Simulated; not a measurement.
The reference is KZnF3 in the cubic perovskite structure (space group Pm-3m, No. 221; a = 4.127 Å). Axes: x, y, z lie along the cube axes.

All numbers come from plane-wave PAW DFT at the PBE level (unnamed code 420 eV), without spin-orbit coupling.

Base values:

```
Quantity    Result
--------  --------
Pressure  0.01 GPa
```

Perturbation: the cell is compressed by 0.60 % along z with no lateral relaxation, atoms relaxed at fixed cell.

How does this affect the hole mass and pressure?

The hole mass amounts to 0.57 mₑ along z, 2.3 mₑ across (at R); the pressure (mean of the normal stresses, compression positive) increases by 0.43 GPa to 0.44 GPa.

The levels and masses belong to the bands next to the band gap. The cells carry an imposed strain or load. Masses are band curvatures over ±0.01 Å⁻¹ around the edge. Stability against distortions was not tested. Many cubic perovskites are stable only at high temperature; tilts and polar distortions were not tested.
